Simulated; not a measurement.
Start from BP in the zinc blende structure (space group F-43m, No. 216).

```
BP
1.0
    0.00000     2.27418     2.27418
    2.27418     0.00000     2.27418
    2.27418     2.27418     0.00000
B P
1 1
Direct
  0.00000   0.00000   0.00000
  0.25000   0.25000   0.25000
```

Cartesian axes are those of the cell as printed.

The values are results of PBE (plane waves to 420 eV, PAW, no spin-orbit coupling), not measurements.

Before the change:

```
Quantity                          Value
-----------------------------  --------
Band gap                        1.25 eV
Smallest direct gap             3.39 eV
Shortest interatomic distance  196.9 pm
```

The change: the cell is compressed by 0.50 % along z with no lateral relaxation; the atoms relax in the strained cell.

Predict the new band gap, smallest direct gap, energy relative to the base and shortest interatomic distance.

The band gap decreases by 0.08 eV to 1.17 eV; the smallest direct gap decreases by 0.04 eV to 3.35 eV; the energy goes up by 0.3 meV/atom; the shortest interatomic distance decreases by 0.3 pm, from 196.9 pm to 196.6 pm.

Whether these cells are dynamically stable was not tested.

The program is a code for electronic structure.
